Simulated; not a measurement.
A periodic model of amorphous Si34O74 on wurtzite GaN (0001): The first 96 atoms are the crystal; the cell repeats, so the film has two interfaces. The lateral cell is the crystal's; the film's thickness and make-up were set by hand, and it can trade atoms with the crystal's faces. Levels at the Fermi energy are partly filled.

The film was packed at random, melted and quenched by ab initio MD while the crystal's atoms were held, annealed with the faces free, and all was then relaxed with DFT. The hot cell started wider than the set density and was brought back towards it in steps. It is a model cell: composition and starting density were chosen by hand. Two pairs of oxygen atoms are bonded to each other at the crystal's upper face, and two oxygens are each bonded to a nitrogen at the lower face; such defects belong to this sample and can put levels near the Fermi energy. No dispersion term was used.

```yaml
crystal:
  lattice:
    - [9.65540, 0.00000, 0.00000]
    - [0.00000, 11.14910, 0.00000]
    - [0.00000, 0.00000, 24.91529]
  atoms:
    - { symbol: Ga, position: [0.99825, 0.16304, 0.03711] }
    - { symbol: Ga, position: [0.16347, 0.41641, 0.04416] }
    - { symbol: Ga, position: [0.98636, 0.65272, 0.03289] }
    - { symbol: Ga, position: [0.16725, 0.91151, 0.03239] }
    - { symbol: Ga, position: [0.33192, 0.16053, 0.03969] }
    - { symbol: Ga, position: [0.49181, 0.41615, 0.02366] }
    - { symbol: Ga, position: [0.31968, 0.67326, 0.03319] }
    - { symbol: Ga, position: [0.49150, 0.91705, 0.03123] }
    - { symbol: Ga, position: [0.65580, 0.17745, 0.03086] }
    - { symbol: Ga, position: [0.83472, 0.41032, 0.04672] }
    - { symbol: Ga, position: [0.66130, 0.66124, 0.03478] }
    - { symbol: Ga, position: [0.82481, 0.91051, 0.02758] }
    - { symbol: Ga, position: [0.15984, 0.07853, 0.14248] }
    - { symbol: Ga, position: [0.99662, 0.32795, 0.14566] }
    - { symbol: Ga, position: [0.15905, 0.58419, 0.14111] }
    - { symbol: Ga, position: [0.99300, 0.83303, 0.13869] }
    - { symbol: Ga, position: [0.49671, 0.08180, 0.13842] }
    - { symbol: Ga, position: [0.33178, 0.33172, 0.14123] }
    - { symbol: Ga, position: [0.49238, 0.58025, 0.13795] }
    - { symbol: Ga, position: [0.32784, 0.83323, 0.13800] }
    - { symbol: Ga, position: [0.82552, 0.08224, 0.13804] }
    - { symbol: Ga, position: [0.65745, 0.33358, 0.14180] }
    - { symbol: Ga, position: [0.82658, 0.58379, 0.14333] }
    - { symbol: Ga, position: [0.66203, 0.83269, 0.13816] }
    - { symbol: Ga, position: [0.99301, 0.16300, 0.24781] }
    - { symbol: Ga, position: [0.16347, 0.41718, 0.24613] }
    - { symbol: Ga, position: [0.99332, 0.66975, 0.24552] }
    - { symbol: Ga, position: [0.16185, 0.91491, 0.24775] }
    - { symbol: Ga, position: [0.32544, 0.16739, 0.24562] }
    - { symbol: Ga, position: [0.49467, 0.41797, 0.24469] }
    - { symbol: Ga, position: [0.32907, 0.66892, 0.24436] }
    - { symbol: Ga, position: [0.49401, 0.91667, 0.24322] }
    - { symbol: Ga, position: [0.66045, 0.16717, 0.24395] }
    - { symbol: Ga, position: [0.82904, 0.41666, 0.24793] }
    - { symbol: Ga, position: [0.65931, 0.66844, 0.24480] }
    - { symbol: Ga, position: [0.82529, 0.91974, 0.24512] }
    - { symbol: Ga, position: [0.16015, 0.08100, 0.35438] }
    - { symbol: Ga, position: [0.99924, 0.32892, 0.35169] }
    - { symbol: Ga, position: [0.16130, 0.58621, 0.34415] }
    - { symbol: Ga, position: [0.98987, 0.83694, 0.35092] }
    - { symbol: Ga, position: [0.49018, 0.08528, 0.34478] }
    - { symbol: Ga, position: [0.32942, 0.33338, 0.35267] }
    - { symbol: Ga, position: [0.49555, 0.58273, 0.34911] }
    - { symbol: Ga, position: [0.33433, 0.83243, 0.35460] }
    - { symbol: Ga, position: [0.82124, 0.08965, 0.35349] }
    - { symbol: Ga, position: [0.65972, 0.33360, 0.34707] }
    - { symbol: Ga, position: [0.82723, 0.58641, 0.35119] }
    - { symbol: Ga, position: [0.65860, 0.83535, 0.34771] }
    - { symbol: N, position: [0.16340, 0.08175, 0.00791] }
    - { symbol: N, position: [0.99891, 0.33167, 0.01595] }
    - { symbol: N, position: [0.15792, 0.57794, 0.02164] }
    - { symbol: N, position: [0.99880, 0.81873, 0.00576] }
    - { symbol: N, position: [0.49703, 0.08532, 0.01692] }
    - { symbol: N, position: [0.31699, 0.32549, 0.01732] }
    - { symbol: N, position: [0.48789, 0.58645, 0.02167] }
    - { symbol: N, position: [0.32984, 0.83420, 0.01265] }
    - { symbol: N, position: [0.82475, 0.08482, 0.00880] }
    - { symbol: N, position: [0.67720, 0.35290, 0.00408] }
    - { symbol: N, position: [0.81581, 0.56261, 0.00547] }
    - { symbol: N, position: [0.65934, 0.82338, 0.00179] }
    - { symbol: N, position: [0.99497, 0.16409, 0.11515] }
    - { symbol: N, position: [0.15983, 0.41377, 0.12137] }
    - { symbol: N, position: [0.98835, 0.66469, 0.11387] }
    - { symbol: N, position: [0.15796, 0.91607, 0.11292] }
    - { symbol: N, position: [0.32467, 0.16327, 0.11786] }
    - { symbol: N, position: [0.49544, 0.41379, 0.11210] }
    - { symbol: N, position: [0.32501, 0.66558, 0.11581] }
    - { symbol: N, position: [0.49755, 0.91492, 0.11319] }
    - { symbol: N, position: [0.66269, 0.17116, 0.11241] }
    - { symbol: N, position: [0.83096, 0.41461, 0.12174] }
    - { symbol: N, position: [0.66349, 0.66521, 0.11375] }
    - { symbol: N, position: [0.82826, 0.91581, 0.10761] }
    - { symbol: N, position: [0.15904, 0.08107, 0.22128] }
    - { symbol: N, position: [0.99514, 0.33091, 0.22380] }
    - { symbol: N, position: [0.15963, 0.58489, 0.22080] }
    - { symbol: N, position: [0.99249, 0.83569, 0.21898] }
    - { symbol: N, position: [0.49371, 0.08417, 0.21860] }
    - { symbol: N, position: [0.32868, 0.33365, 0.22011] }
    - { symbol: N, position: [0.49461, 0.58427, 0.21813] }
    - { symbol: N, position: [0.32641, 0.83482, 0.21839] }
    - { symbol: N, position: [0.82685, 0.08381, 0.21741] }
    - { symbol: N, position: [0.66280, 0.33487, 0.22053] }
    - { symbol: N, position: [0.82721, 0.58320, 0.22186] }
    - { symbol: N, position: [0.66253, 0.83399, 0.21753] }
    - { symbol: N, position: [0.99236, 0.16287, 0.32672] }
    - { symbol: N, position: [0.16310, 0.41845, 0.32582] }
    - { symbol: N, position: [0.99382, 0.66978, 0.32426] }
    - { symbol: N, position: [0.16325, 0.91282, 0.32839] }
    - { symbol: N, position: [0.32101, 0.16853, 0.32465] }
    - { symbol: N, position: [0.49589, 0.41704, 0.32226] }
    - { symbol: N, position: [0.32971, 0.66797, 0.32463] }
    - { symbol: N, position: [0.49423, 0.91642, 0.32260] }
    - { symbol: N, position: [0.65836, 0.16924, 0.32241] }
    - { symbol: N, position: [0.83140, 0.41679, 0.32927] }
    - { symbol: N, position: [0.66030, 0.66980, 0.32404] }
    - { symbol: N, position: [0.82211, 0.92397, 0.32479] }
    - { symbol: Si, position: [0.03571, 0.57923, 0.81043] }
    - { symbol: Si, position: [0.58983, 0.17081, 0.69494] }
    - { symbol: Si, position: [0.32748, 0.02804, 0.66595] }
    - { symbol: Si, position: [0.82590, 0.74766, 0.44877] }
    - { symbol: Si, position: [0.43766, 0.87413, 0.75351] }
    - { symbol: Si, position: [0.58539, 0.49669, 0.56136] }
    - { symbol: Si, position: [0.95365, 0.80574, 0.63618] }
    - { symbol: Si, position: [0.47337, 0.08602, 0.47980] }
    - { symbol: Si, position: [0.66780, 0.79478, 0.68133] }
    - { symbol: Si, position: [0.16501, 0.13310, 0.48071] }
    - { symbol: Si, position: [0.42536, 0.33387, 0.76318] }
    - { symbol: Si, position: [0.04978, 0.98235, 0.85240] }
    - { symbol: Si, position: [0.72435, 0.22855, 0.46517] }
    - { symbol: Si, position: [0.66872, 0.22136, 0.80700] }
    - { symbol: Si, position: [0.49982, 0.82258, 0.47301] }
    - { symbol: Si, position: [0.07621, 0.03304, 0.59301] }
    - { symbol: Si, position: [0.85421, 0.63007, 0.55190] }
    - { symbol: Si, position: [0.17306, 0.11724, 0.93927] }
    - { symbol: Si, position: [0.84318, 0.37454, 0.56103] }
    - { symbol: Si, position: [0.24982, 0.75003, 0.67247] }
    - { symbol: Si, position: [0.89960, 0.22107, 0.65684] }
    - { symbol: Si, position: [0.50369, 0.42417, 0.44663] }
    - { symbol: Si, position: [0.57443, 0.60808, 0.86449] }
    - { symbol: Si, position: [0.26340, 0.09828, 0.77383] }
    - { symbol: Si, position: [0.66332, 0.81365, 0.93088] }
    - { symbol: Si, position: [0.34589, 0.60769, 0.77860] }
    - { symbol: Si, position: [0.76803, 0.60208, 0.76025] }
    - { symbol: Si, position: [0.01640, 0.33775, 0.94555] }
    - { symbol: Si, position: [0.97417, 0.74946, 0.89573] }
    - { symbol: Si, position: [0.31442, 0.34058, 0.94608] }
    - { symbol: Si, position: [0.45843, 0.70836, 0.58912] }
    - { symbol: Si, position: [0.74683, 0.45929, 0.95373] }
    - { symbol: Si, position: [0.75212, 0.06173, 0.89701] }
    - { symbol: Si, position: [0.89939, 0.36331, 0.76344] }
    - { symbol: O, position: [0.16256, 0.40365, 0.92983] }
    - { symbol: O, position: [0.99140, 0.10366, 0.64044] }
    - { symbol: O, position: [0.08593, 0.78101, 0.67633] }
    - { symbol: O, position: [0.07400, 0.09145, 0.53362] }
    - { symbol: O, position: [0.46689, 0.73499, 0.52482] }
    - { symbol: O, position: [0.89253, 0.02953, 0.86403] }
    - { symbol: O, position: [0.15965, 0.00046, 0.90181] }
    - { symbol: O, position: [0.65965, 0.80430, 0.44212] }
    - { symbol: O, position: [0.49986, 0.95189, 0.50418] }
    - { symbol: O, position: [0.73266, 0.18897, 0.66070] }
    - { symbol: O, position: [0.88333, 0.73787, 0.51019] }
    - { symbol: O, position: [0.41186, 0.75399, 0.78579] }
    - { symbol: O, position: [0.87681, 0.39640, 0.92182] }
    - { symbol: O, position: [0.24173, 0.01887, 0.61105] }
    - { symbol: O, position: [0.66215, 0.52244, 0.90658] }
    - { symbol: O, position: [0.99674, 0.61378, 0.87361] }
    - { symbol: O, position: [0.68506, 0.63129, 0.81526] }
    - { symbol: O, position: [0.15891, 0.60471, 0.42750] }
    - { symbol: O, position: [0.48836, 0.07187, 0.66343] }
    - { symbol: O, position: [0.90720, 0.67844, 0.61008] }
    - { symbol: O, position: [0.44896, 0.41763, 0.93806] }
    - { symbol: O, position: [0.65608, 0.15407, 0.86434] }
    - { symbol: O, position: [0.23543, 0.10064, 0.70906] }
    - { symbol: O, position: [0.82721, 0.26963, 0.80475] }
    - { symbol: O, position: [0.03160, 0.83735, 0.84763] }
    - { symbol: O, position: [0.95458, 0.28431, 0.71229] }
    - { symbol: O, position: [0.65042, 0.34174, 0.42743] }
    - { symbol: O, position: [0.10903, 0.31301, 0.41707] }
    - { symbol: O, position: [0.38667, 0.99615, 0.78411] }
    - { symbol: O, position: [0.59111, 0.87986, 0.72663] }
    - { symbol: O, position: [0.43203, 0.56783, 0.83724] }
    - { symbol: O, position: [0.92359, 0.49812, 0.54364] }
    - { symbol: O, position: [0.63899, 0.13056, 0.75586] }
    - { symbol: O, position: [0.36220, 0.46456, 0.75516] }
    - { symbol: O, position: [0.30852, 0.19894, 0.92436] }
    - { symbol: O, position: [0.92884, 0.84171, 0.42032] }
    - { symbol: O, position: [0.82559, 0.29274, 0.50811] }
    - { symbol: O, position: [0.68989, 0.39976, 0.58868] }
    - { symbol: O, position: [0.54895, 0.72946, 0.90221] }
    - { symbol: O, position: [0.68807, 0.60847, 0.54537] }
    - { symbol: O, position: [0.00542, 0.90062, 0.59087] }
    - { symbol: O, position: [0.82681, 0.61348, 0.42362] }
    - { symbol: O, position: [0.18937, 0.62404, 0.80206] }
    - { symbol: O, position: [0.60043, 0.17113, 0.50127] }
    - { symbol: O, position: [0.47153, 0.56258, 0.59932] }
    - { symbol: O, position: [0.55618, 0.32962, 0.80547] }
    - { symbol: O, position: [0.05685, 0.79307, 0.95151] }
    - { symbol: O, position: [0.81755, 0.85727, 0.66822] }
    - { symbol: O, position: [0.51551, 0.55680, 0.42165] }
    - { symbol: O, position: [0.65054, 0.94947, 0.90848] }
    - { symbol: O, position: [0.08253, 0.26587, 0.46875] }
    - { symbol: O, position: [0.37819, 0.34403, 0.42443] }
    - { symbol: O, position: [0.30241, 0.74415, 0.61059] }
    - { symbol: O, position: [0.32589, 0.14045, 0.50132] }
    - { symbol: O, position: [0.31309, 0.23353, 0.78823] }
    - { symbol: O, position: [0.33294, 0.88400, 0.69482] }
    - { symbol: O, position: [0.15286, 0.05338, 0.42731] }
    - { symbol: O, position: [0.57174, 0.78050, 0.62741] }
    - { symbol: O, position: [0.11896, 0.05278, 0.80162] }
    - { symbol: O, position: [0.78086, 0.45967, 0.74418] }
    - { symbol: O, position: [0.79131, 0.12974, 0.95430] }
    - { symbol: O, position: [0.48805, 0.28671, 0.70448] }
    - { symbol: O, position: [0.69383, 0.66426, 0.70877] }
    - { symbol: O, position: [0.15820, 0.51043, 0.45538] }
    - { symbol: O, position: [0.92668, 0.64925, 0.77026] }
    - { symbol: O, position: [0.81443, 0.76534, 0.91261] }
    - { symbol: O, position: [0.30946, 0.64903, 0.71030] }
    - { symbol: O, position: [0.80787, 0.14488, 0.42411] }
    - { symbol: O, position: [0.48750, 0.07518, 0.41643] }
    - { symbol: O, position: [0.93267, 0.31264, 0.60794] }
    - { symbol: O, position: [0.03652, 0.19969, 0.92522] }
    - { symbol: O, position: [0.01933, 0.43484, 0.79704] }
    - { symbol: O, position: [0.50839, 0.43163, 0.51150] }
    - { symbol: O, position: [0.38713, 0.80936, 0.42571] }
```

Method: PBE, scalar-relativistic without spin-orbit coupling (plane waves to 420 eV, PAW). Sampling: a 3×2×1 Γ-centred mesh; Fermi-Dirac width 0.01 eV; collinear spin, started from moments on atoms (at the end a net moment of 2.2 μB, with unpaired spins of both signs, a broken-symmetry state; no other order was tried). On the 2D mesh stress components reach 1.5 GPa and force components 0.25 eV/Å. The crystal spans z = 0.0 to 8.8 Å (c = 24.9 Å).

The crystal's two faces differ, so a field can run across the layers.

Cooling (nominally 760 K/ps over its main leg) ran many orders faster than in experiment, which tends to leave more defects and strain. One small periodic cell is one sample of the glass; other quenches scatter about these values.

log10 of the states by slice (weights in the atoms' Voronoi cells, binned by the atoms' height, so slices without atoms are blank; states per eV and 1 Å slice, plus 0.01; Gaussian width 0.15 eV), x = z in Å, y = E - EF in eV:

```
|%*#% ## @ #**+*****#***# |
|%*#% ## @ #*++++**+*++*# |
|@*#% %% @ #*++++**+*+++# |
|@*%% %% @ #*++++**+*+++* |
|%+#% %% % *++=+++++*+++* |
|%+#% %% @ *+====++=+==+* |
|%+#% %% % *+=-==++=+==+* |
|%+## ## % *+----==-=--=* |
|%=## ## % +=-:::-::-:==* |
|%-** ** # +=:.. ....:==* |
|#-** *+ # ==:.     .:-=* |
|#-++ ++ # ==..     ..--+ |
|*:++ += * ==..       :-+ |
|*.+= += * -:.        .:= |
|+.== == + ::         ..- |
|= -- =- = :.          .: |
|- :: :: - .            . |
|.       . .:             |
|        : ++             |
|     .. - **             |
|= :. .. = **.          . |
|#.+- -. : --          := |
|%:*= =: = ++:.        := |
|%.*= =: + ##-:        := |
|#:*+ *= * #*=..   ..-.-* |
|%-#* #+ % %*+:. .-+=*-=# |
|%=%# %* @ @**-:.:+*+#=+% |
|@=%# %* @ @##+---*++#++% |
|@+@% @# @ @*%%##*%%%%*#% |
|@+@% @# @ @*%%%##%%%%*#% |
|@+@% @% @ @*%%%%%%%%%#%% |
|@+@% @% @ @#%%%%%%%%%#%% |
|@+@% @# @ %#@%%%%%%%%%%@ |
|@+%% @# @ %#@%%%%@%%%%%% |
|@+%% @# @ %#%%#%%%%%%%%% |
|@+%% %# @ %#%##%%%#%%%%% |
|%+%% %# @ %#%##%%%#%%%%% |
|%+%% %# @ %#%#%%%#*%%%%% |
|%+%% %# @ %#%##%%###%%%% |
|%+## ## % %##**########% |
|%+## ## % %##**#####*##% |
|%=## ## % %#**++*###**#% |
|%=## %# % %#*#*+*####*#% |
|%+%% %# % #####**#***+*% |
|%+%% %% % ##%##****##**% |
```
Scale: ten equal steps from -2.000 (start of ' ') to 1.270 (end of '@'), in the order ' .:-=+*#%@'; x runs from 0.498 to 24.4, y from -6.00 (bottom) to 6.00 (top).

The cell's highest filled and lowest empty level lie 0.0 eV apart, so the cell as a whole has no gap; no band offsets are read from this model.
